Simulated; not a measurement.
Base system: MgSe in the rock salt structure (space group Fm-3m, No. 225; a = 5.4496 Å). Axes: x, y, z lie along the cube axes.

All numbers come from PBEsol, PAW, 420 eV (no spin-orbit coupling).

Before the change:

| Property | Value |
|---|---|
| Valence-band top at Γ | 0.00, 0.00, 0.00 eV |
| Valley order | X along ⟨100⟩ 1.78 eV; Γ 2.50 eV |
| Smallest direct gap | 2.50 eV |

It is then changed as follows: tensile biaxial strain of 0.42 % in the plane normal to [111], as in epitaxy on a mismatched substrate; the out-of-plane cell vector and the atoms relax.

Question: Estimate the effect on the energy relative to the base, valence-band top at Γ, valley order and smallest direct gap.

Answer: The energy rises by 0.3 meV/atom; the valence-band top at Γ (three highest levels, from the VBM) becomes 0.00, -0.06, -0.06 eV (base: 0.00, 0.00, 0.00 eV); the valley order (the lowest conduction-band minima on the path, energy above the VBM, named in the base's zone) goes from X along ⟨100⟩ 1.78 eV; Γ 2.50 eV to X along [001] 1.72 eV; Γ 2.42 eV; the smallest direct gap falls by 0.08 eV (2.50 eV → 2.42 eV).

No phonon test of stability was made.
